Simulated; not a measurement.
Troubleshooting the program: a failed run on Sb₂Pt (Pa-3, 12 atoms in the cell). The aim is a self-consistent single point with DFT, PBE, plane waves, PAW files.

Cell that was meant: a = 6.4998 Å, b = 6.4998 Å, c = 6.4998 Å, α = 90.00°, β = 90.00°, γ = 90.00°.

Part of the input:

Input:
```yaml
basis:
  ecutwfc: 30.9 Ry
kpoints:
  mp_grid: { grid: [5, 5, 5], shift: [1, 1, 1] }
hamiltonian:
  xc: pbe
  pseudopotentials: { paw: { folder: ./paw }, kind: paw }
```

The program printed (abridged):

```
Error: invalid value for `kpoints.mp_grid.shift`: each number counts steps of the mesh from Γ, half a step is 0.5 and a whole step moves no point: type 0.5 for a flag of 1, and leave whole steps out of any other number: each must be finite and in (-1, 1); got [1, 1, 1]
```

From the messages shown, name the fault and mend the input.

The fault is a mesh shift typed as a flag of 1. The shift is counted in steps of the mesh here, so half a step is 0.5; the flag 1 belongs to another code's convention. To fix it, type 0.5 for half a step, or no shift. The program stopped before any SCF iteration.

The sound input it was made from differs as follows (other fixes are possible):
```diff
-  mp_grid: { grid: [5, 5, 5], shift: [1, 1, 1] }
+  mp_grid: { grid: [5, 5, 5], shift: [0.5, 0.5, 0.5] }
```

With that input, the run converged in 8 iterations: free energy E − TS (on the zero of these files) -101980.9682 eV; Fermi level (on the code's own zero) 14.24 eV; pressure 2.80 GPa; largest force (vector length) 0.074 eV/Å (DFT, PBE, plane waves, PAW files).

On the sound input: the starting cell comes from a database of computed structures (which also holds hypothetical and non-ambient phases and stackings), without a prior relaxation at this level. Spin polarisation is off. The program's pressure includes its estimate of the finite-basis (Pulay) stress.
